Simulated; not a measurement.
Consider Ge in the diamond structure (space group Fd-3m, No. 227; a = 5.676 Å).

The other end (x = 1) is Zn in the diamond structure (space group Fd-3m, No. 227; a hypothetical phase, not in the database extracts checked): 22.61 Å³/atom, gap zero; this end may not be an ambient phase.

Calculations: PBEsol, without spin-orbit coupling.

Before the change:

| Quantity | Value |
|---|---|
| Volume per atom | 22.86 Å³ |

It is then changed as follows: Zn replaces 37.5 % of the Ge, ordered in a cell of 8 atoms (starting symmetry C2) and fully relaxed.

Starting cell:

```xyz
8
Lattice="0.0000 -5.6684 0.0000 0.0000 0.0000 -5.6684 5.6684 2.8342 2.8342" Properties=species:S:1:pos:R:3 pbc="T T T"
Ge     2.8342    -2.8342    -2.8342
Zn     2.8342     0.0000     0.0000
Zn     0.0000    -2.8342    -5.6684
Ge     0.0000    -5.6684    -2.8342
Zn     4.2513    -1.4171    -1.4171
Ge     4.2513     1.4171     1.4171
Ge     1.4171    -1.4171    -4.2513
Ge     1.4171    -4.2513    -1.4171
```

Question: What happens to the mixing energy?

Answer: The mixing energy amounts to -0.06 eV/atom (to 0.01 eV only: unlike meshes or grids) (against an end that may be hypothetical).

Question: How does this affect the volume per atom?

Answer: The volume per atom drops by 3.81 Å³ to 19.05 Å³.

Each cell is one ordered arrangement of few atoms, which overstates ordering effects compared with a random alloy. Stability against distortions was not tested. The final runs are not spin-polarised. Under x(Zn) = 0.375, 8 atoms, C2 the cell changed shape so far that it is another structure. A zero or small gap of Ge can be the functional's error rather than a property of the material.
